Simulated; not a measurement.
Base system: SnO2 in the rutile structure (space group P4_2/mnm, No. 136; a = 4.760 Å, c = 3.201 Å).

Levels (PAW): r2SCAN (500 eV, no spin-orbit coupling); HSE06 (420 eV, without spin-orbit coupling).

Its gap is 1.77 eV with r2SCAN and 2.84 eV with HSE06.

Perturbation: cell and atoms relaxed at a pressure of 45 GPa, still in the rutile structure (P4_2/mnm).

With r2SCAN the gap becomes 3.66 eV.

Q: If the HSE06 correction stayed the same, what would the HSE06 gap be, and what does the HSE06 run give?

A: A rigid correction of +1.07 eV gives 4.73 eV. The HSE06 run gives 4.80 eV, so the correction itself changes by +0.07 eV.

Single points use the geometry relaxed with r2SCAN. Load acts through the strain it causes; cell and atoms are relaxed under it. No phonon test of stability was made. Competing high-pressure phases were not computed; real SnO2 leaves the rutile structure well below 45 GPa, so these gaps are for a hypothetical compressed rutile cell.
